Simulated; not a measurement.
The reference is TiC in the rock salt structure (space group Fm-3m, No. 225; a = 4.3331 Å; relaxed with 0.1 eV smearing). Axes: x, y, z lie along the cube axes.

Calculations: PBE, PAW, 420 eV (spin-orbit coupling left out).

The change: tensile biaxial strain of 2.08 % in the plane normal to [111], as in epitaxy on a mismatched substrate; the out-of-plane cell vector and the atoms relax.

Question: Estimate the effect on the in-plane stress and out-of-plane strain.

Answer: The mean in-plane stress (compression positive) comes out as -10.3 GPa; the out-of-plane strain comes out as -1.20 %.

No phonon test of stability was made. All final runs are without spin polarisation.
